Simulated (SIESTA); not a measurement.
Input and output of a self-consistent single point for TiIn (P4/mmm, 2 atoms in the cell) (SIESTA).

Method: LDA PW92, numerical atomic orbitals DZP, PseudoDojo LDA standard norm-conserving potentials (rewritten from UPF to PSML) in SIESTA.

```yaml
crystal:
  lattice:
    - [2.96351, 0.00000, 0.00000]
    - [0.00000, 2.96351, 0.00000]
    - [0.00000, 0.00000, 4.23930]
  atoms:
    - { symbol: Ti, position: [0.50000, 0.50000, 0.50000] }
    - { symbol: In, position: [0.00000, 0.00000, 0.00000] }
```

Reference input (self-consistent single point, DFT, GGA PBEsol, numerical atomic orbitals DZP, PseudoDojo PBEsol standard norm-conserving potentials (rewritten from UPF to PSML)): XC.functional = GGA; XC.authors = PBEsol; potentials = PseudoDojo PBEsol standard; PAO.BasisSize = DZP; PAO.EnergyShift = 0.005 Ry; MeshCutoff = 300 Ry; kgrid.MonkhorstPack = 15 15 10; OccupationFunction = FD; ElectronicTemperature = 0.1 eV; MaxSCFIterations = 150; SCF.Mixer.Method = Broyden; SCF.Mixer.Weight = 0.1. This run's input differs from it in these lines:

```diff
@@ -1,2 +1,2 @@
-# files in the folder: Ti.psml In.psml (PseudoDojo PBEsol standard)
+# files in the folder: Ti.psml In.psml (PseudoDojo LDA standard)
 SystemName  TiIn
@@ -22,4 +22,4 @@
 
-XC.functional                GGA
-XC.authors                   PBEsol
+XC.functional                LDA
+XC.authors                   PW92
 PAO.BasisSize                DZP
```

The program printed (abridged):

```
        iscf     Eharris(eV)        E_KS(eV)     FreeEng(eV)     dDmax    Ef(eV) dHmax(eV)
   scf:    1    -3405.772591    -3416.601255    -3416.644298  1.259763 -5.142683  3.668609
   scf:    2    -3417.074187    -3416.845484    -3416.890260  0.099584 -5.253420  3.167636
   scf:    3    -3417.497552    -3417.248653    -3417.301333  0.257299 -5.593695  1.334542
   scf:    4    -3417.277126    -3417.282439    -3417.338073  0.081019 -5.527332  0.493172
   scf:    5    -3417.284819    -3417.288372    -3417.344471  0.020625 -5.605113  0.160233
   [... 4 lines left out ...]
   scf:   10    -3417.290135    -3417.290150    -3417.345644  0.000465 -5.591854  0.008589
   scf:   11    -3417.290108    -3417.290130    -3417.345647  0.000355 -5.592817  0.001051
   scf:   12    -3417.290114    -3417.290122    -3417.345647  0.000117 -5.592940  0.000732
   scf:   13    -3417.290110    -3417.290116    -3417.345647  0.000084 -5.593038  0.000547
SCF Convergence by DM+H criterion
max |DM_out - DM_in|         :     0.0000841382
max |H_out - H_in|      (eV) :     0.0005466737
SCF cycle converged after 13 iterations

Using DM_out to compute the final energy and forces

siesta: E_KS(eV) =            -3417.2901

siesta: E_KS - E_eggbox =     -3417.2901

siesta: Atomic forces (eV/Ang):
     1   -0.000000   -0.000000   -0.000000
     2   -0.000000   -0.000000    0.000000
   Tot   -0.000000   -0.000000    0.000000
   Max    0.000000
   Res    0.000000    sqrt( Sum f_i^2 / 3N )
   Max    0.000000    constrained

Stress tensor Voigt[x,y,z,yz,xz,xy] (kbar):       51.60       51.60       53.93        0.00        0.00        0.00
(Free)E + p*V (eV/cell)    -3418.5627
Target enthalpy (eV/cell)    -3417.3456

siesta: Program's energy decomposition (eV):
siesta: FreeEng =     -3417.345647

   [... lines left out ...]
siesta: Cell volume =         37.231253 Ang**3
siesta:         -52.37507422        -52.37507422  kBar
   [... lines left out ...]
               5dxz    5dx2-y2
   2 13.398   1.443  -0.010  -0.107   0.136  -0.107   0.545   0.537   0.545
              1.990   1.974   1.993   1.974   1.982   0.084   0.105   0.153

              0.105   0.059

mulliken: Qtot =       25.000

Mulliken Atomic Populations:
Atom #   charge [q] valence [e]  Species
     1     0.397698   11.602302  Ti
     2    -0.397698   13.397698  In
 Total     0.000000
```

The run converged in 13 iterations. Against the reference run the pressure goes from -1.14 to -5.24 GPa.

The starting cell comes from a database of computed structures (which also holds hypothetical and non-ambient phases and stackings), without a prior relaxation at this level. Its lattice was rescaled by a random factor within 2.5 % of one. Spin polarisation is off. Values carry the incompleteness of an atom-centred basis. With a pressure of about -5 GPa the cell is away from its equilibrium volume at this level.
